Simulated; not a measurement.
## K2NiO2, magnetic orders

Base system: K2NiO2 (space group I4/mmm, No. 139; a = 3.9166 Å, c = 12.6167 Å; ferromagnetic).

Each order is relaxed in cell and atoms; arrows give the starting signs on the magnetic atoms.

Level of theory: PBEsol, PAW, cutoff 420 eV, scalar-relativistic without spin-orbit coupling.

Problem. Only one of these has no band gap. Which?
(A) ↑↓ start, q = (1/2, 1/2, 1/2), 10 atoms
(B) non-magnetic
(C) ↑↓ start, q = (0, 1/2, 0), 10 atoms
(D) ↑↓ start, q = (0, 0, 1/2), 10 atoms

Solution. B, non-magnetic. Computed: non-magnetic: zero; ↑↓ start, q = (0, 1/2, 0), 10 atoms: 0.97 eV; ↑↓ start, q = (0, 0, 1/2), 10 atoms: 1.04 eV; ↑↓ start, q = (1/2, 1/2, 1/2), 10 atoms: 0.70 eV

The magnetic state is the one reached from the starting moments; the real material's order can differ, and small cells can't hold many antiferromagnetic ones. Whether these cells are dynamically stable was not tested. No Hubbard U is applied, and correlation can decide whether such a compound is a metal. Spin-polarised in the final run: base, ↑↓ start, q = (0, 1/2, 0), 10 atoms, ↑↓ start, q = (0, 0, 1/2), 10 atoms and ↑↓ start, q = (1/2, 1/2, 1/2), 10 atoms; the other runs are not. The zero or small gap of K2NiO2 can change with the level of theory.
